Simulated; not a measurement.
# Point-defect migration in zinc-blende AlP

Some mobile defects of zinc-blende AlP. All values below come from PBE, PAW (plane waves to 420 eV).

Each figure is the lowest single hop between equivalent sites (a dopant's own exchange with the vacancy apart) among the routes that converged and passed our checks, counted from the lowest site run. It need not be the barrier to long-range diffusion, and untried routes may lie lower. Climbing-image NEB, static nuclei, fixed cells, no finite-size correction; on the finer meshes named, energies are single points at the band's geometries. Saddle orders were checked for a part of the study's bands only and are not shown. Vacancies start on their lattice site; split forms were not set up. Charge states are imposed.

| Defect | Route | Hop (Å) | Direction in the unit cell | Neighbours at the saddle | Cell |
|---|---|---|---|---|---|
| S-vacancy pair (S on P, P vacant), charge 0 | a nearby P jumps into the vacancy (S-vacancy distance between ideal sites 3.90 Å throughout) | 3.65 | (-0.47, 0.46, 0.02) | Al at 2.35, Al at 2.40, Al at 2.45, Al at 2.97 Å | 64 sites, 3×3×3 shifted |
| interstitial Cu, charge +1 | Cu moves farthest | 3.89 | (-0.50, -0.50, 0.00) | 2 Al at 2.48, 2 Al at 2.55; P at 2.62, 2 P at 2.73, 2 P at 2.74, P at 2.85 Å | 64 sites, 3×3×3 shifted |
| In-vacancy pair (In on Al, Al vacant), charge -3 | a nearby Al jumps into the vacancy (In-vacancy distance between ideal sites 3.90 Å throughout) | 3.74 | (0.48, 0.48, 0.00) | P at 2.25, P at 2.64, 2 P at 2.66, P at 2.68 Å | 64 sites, 3×3×3 shifted |
| Ga-vacancy pair (Ga on Al, Al vacant), charge -3 | a nearby Al jumps into the vacancy (Ga-vacancy distance between ideal sites 3.90 Å throughout) | 3.71 | (0.48, 0.48, 0.00) | P at 2.26, P at 2.65, P at 2.66, P at 2.67, P at 2.69 Å | 64 sites, 3×3×3 shifted |

Problem. Order these hops by barrier, lowest first, with values.

Solution. interstitial Cu, charge +1: 0.60 eV; Ga-vacancy pair (Ga on Al, Al vacant), charge -3: 1.68 eV; In-vacancy pair (In on Al, Al vacant), charge -3: 1.77 eV; S-vacancy pair (S on P, P vacant), charge 0: 1.80 eV. Gaps under about 0.1 eV are within the calculation's error.
